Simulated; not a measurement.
# GaSe, thickness series

The parent structure is GaSe in the beta-GaS type structure (space group P6_3/mmc, No. 194; a = 3.7536 Å, c = 16.1179 Å; layered, stacked along the Cartesian z axis).

Free-standing slabs (4 atom(s) a layer) normal to the stacking axis with 15 Å of vacuum; in-plane cell relaxed.

All numbers come from r2SCAN+rVV10/PAW, spin-orbit coupling left out.

Before the change:

The band gap comes out as 1.47 eV.

Question: The aim is a band gap between 2.54 eV and 2.65 eV. Which of these changes reaches it?
A) 4 layers
B) 3 layers
C) 1 layer

Answer: C, 1 layer. It gives 2.59 eV; 3 layers gives 1.86 eV; 4 layers gives 1.73 eV. Changes not listed may reach it too

Stability against distortions was not tested.
